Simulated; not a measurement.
## Effect of 4 layers on ZrN

The parent structure is ZrN in the rock salt structure (space group Fm-3m, No. 225; a = 4.586 Å). Axes: x, y, z lie along the cube axes.

Modification: a free-standing slab of 4 layers (8 atoms, 2 a layer) is cut normal to the z axis, with 15 Å of vacuum and the in-plane cell held at bulk.

Method: r2SCAN (PAW; 500 eV plane waves; scalar-relativistic without spin-orbit coupling), earlier PAW set. Settings: 14×14×1 k-points, 0.05 eV Fermi–Dirac smearing, for the changed cell.

The layer's space group (with vacuum) is P4/nmm (No. 129) and the shortest interatomic distance shrinks by 0.303 bohr (4.334 bohr → 4.031 bohr). The band gap stays zero and the excess energy per area of both faces (slab less bulk energy over the cell's area: twice a surface energy) is 3.2 J/m² (uncertain by up to 0.1 J/m²). The thickness between the outermost nuclei is 6.93 Å and the change of the spacing d12 from its bulk value of 2.293 Å comes out as -2.0 %. The change of the spacing d23 from its bulk value of 2.293 Å amounts to +0.2 %.

The excess energy carries the mismatch between the slab's and the bulk's meshes. No phonon test of stability was made. All final runs are without spin polarisation. An odd electron count without spin: ZrN.
